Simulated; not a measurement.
Band-edge transport in semiconductors and insulators: TiPbO3 (P4mm) under several functionals (unnamed code without spin-orbit coupling). The PBE cell:

Space group P4mm (No. 99); a = b = 3.839 Å, c = 4.782 Å, α = β = γ = 90.00°

| atom | site | symmetry | x | y | z |
|---|---|---|---|---|---|
| Ti | 1b | 4mm | 0.5000 | 0.5000 | 0.5980 |
| Pb | 1a | 4mm | 0.0000 | 0.0000 | 0.1570 |
| O | 2c | 2mm. | 0.0000 | 0.5000 | 0.4868 |
| O | 1b | 4mm | 0.5000 | 0.5000 | 0.9618 |

```tsv
Functional	cell relaxed with	volume (Å³/atom)	band gap	hole conductivity mass	Seebeck coefficient, p-type 1e19 cm⁻³
PBE	PBE	14.09	1.97 eV	0.64 mₑ	301 μV/K
PBEsol	PBEsol	12.71	1.70 eV	0.51 mₑ	282 μV/K
r2SCAN	PBEsol	12.71	[?]	[?]	[?]
```

Question: Given the cheaper levels, estimate the r2SCAN row.

Answer: 
- r2SCAN, band gap: 2.05 eV
- r2SCAN, hole conductivity mass: 0.53 mₑ
- r2SCAN, Seebeck coefficient, p-type 1e19 cm⁻³: 287 μV/K

On the same cell, PBEsol gives a band gap of 1.70 eV and r2SCAN 2.05 eV. PBE's 1.97 eV comes close to r2SCAN's only on a different cell: PBE exaggerates the tetragonal stretch of this ferroelectric, so its row mixes the effects of functional and geometry.

Masses are for dilute carriers at 300 K, harmonic means over directions unless an axis is named. Seebeck coefficients are for the stated density at 300 K, with one relaxation time for all states and whether or not that doping can be reached. Spin-orbit coupling is left out; without it the gap and masses of crystals with these elements can be far off.
